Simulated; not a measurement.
Consider GeO₂ in the rutile structure (space group P4_2/mnm, No. 136; a = 4.4105 Å, c = 2.8702 Å). Axes: x, y, z lie along a, b, c of the conventional cell.

All numbers come from Kohn–Sham DFT with the r2SCAN functional, run with PAW and 500 eV plane waves, spin-orbit coupling left out.

One thing is altered: the cell is stretched by 2.49 % along x with no lateral relaxation, atoms relaxed at fixed cell.

Question: Predict the stress tensor and what it implies for the stiffness.

Answer: Stress of the strained cell less that of the base (GPa, compression positive):
```
  -7.63    0.00    0.00
   0.00   -3.97    0.00
   0.00    0.00   -4.26
```

Then −Δσ_ii/ε with ε = 0.0249 gives secant stiffness values (nonlinear terms included at this strain): C11 ≈ 306 GPa, C12 ≈ 159 GPa and C13 ≈ 171 GPa.

As a check, the harmonic strain energy −½ V₀ Δσ:ε is 5.5 meV/atom; the computed energy rise is 5.6 meV/atom.

Whether these cells are dynamically stable was not tested.
